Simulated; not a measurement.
The reference is Cu in the fcc (Cu type) structure (space group Fm-3m, No. 225; relaxed with 0.1 eV smearing).

```yaml
crystal:
  lattice:
    - [0.00000, 1.81494, 1.81494]
    - [1.81494, 0.00000, 1.81494]
    - [1.81494, 1.81494, 0.00000]
  atoms:
    - { symbol: Cu, position: [0.00000, 0.00000, 0.00000] }
```

Cartesian axes are those of the cell as printed.

Level of theory: PBE, no SOC.

For the base:

```
Item                             Value
-----------------------------  -------
Shortest interatomic distance  2.567 Å
```

It is then changed as follows: compressive biaxial strain of 1.67 % in the plane normal to [111], as in epitaxy on a mismatched substrate; the out-of-plane cell vector and the atoms relax.

What does the calculation give for the out-of-plane strain after the change?

The out-of-plane strain is +1.21 %.

How does this affect the shortest interatomic distance?

The shortest interatomic distance decreases by 0.043 Å, from 2.567 Å to 2.524 Å.

No phonon test of stability was made. The final runs are not spin-polarised.
